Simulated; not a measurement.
Consider Ni in the hcp (Mg type) structure (space group P6_3/mmc, No. 194; a = 2.450 Å, c = 4.014 Å; ferromagnetic; relaxed with 0.1 eV smearing). Axes: x lies along a and z along c of the hexagonal cell.

Level of theory: PBEsol, PAW, cutoff 420 eV, no SOC, earlier PAW set.

For the base:

* **Shortest interatomic distance**: 4.630 bohr

Now apply this change: tensile biaxial strain of 0.69 % in the plane normal to [001], as in epitaxy on a mismatched substrate; the out-of-plane cell vector and the atoms relax.

Q: How does this affect the in-plane stress?

A: The mean in-plane stress (compression positive) comes out as -2.9 GPa.

Q: How does this affect the out-of-plane strain?

A: The out-of-plane strain comes out as -0.49 %.

Q: How does this affect the shortest interatomic distance?

A: The shortest interatomic distance goes up by 0.006 bohr, from 4.630 bohr to 4.636 bohr.

The magnetic state is the one reached from the starting moments; the real material's order can differ, and small cells can't hold many antiferromagnetic ones. Stability against distortions was not tested. This is not the structure that Ni has at room temperature and ambient pressure.
